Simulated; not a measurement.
A computed series for As: thickness series

Consider As in the A7 type structure (space group R-3m, No. 166; layered).

```yaml
crystal:
  lattice:
    - [1.89202, 1.09236, 3.36884]
    - [-1.89202, 1.09236, 3.36884]
    - [0.00000, -2.18472, 3.36884]
  atoms:
    - { symbol: As, position: [0.23031, 0.23031, 0.23031] }
    - { symbol: As, position: [0.76969, 0.76969, 0.76969] }
```

Free-standing slabs (2 atom(s) a layer) normal to the stacking axis with 15 Å of vacuum; in-plane cell relaxed.

Method: PBE-D3(BJ) (PAW, no SOC), earlier PAW set.

Computed cases, in order: 1 layer; 2 layers; 3 layers; 4 layers.

### Question
Between which two neighbouring cases does the band gap open or close?

### Answer
Between 2 layers (0.13 eV) and 3 layers (zero). The whole series: 1 layer: 1.53 eV; 2 layers: 0.13 eV; 3 layers: zero; 4 layers: zero.

No phonon test of stability was made. A zero or small gap of As can be the functional's error rather than a property of the material.
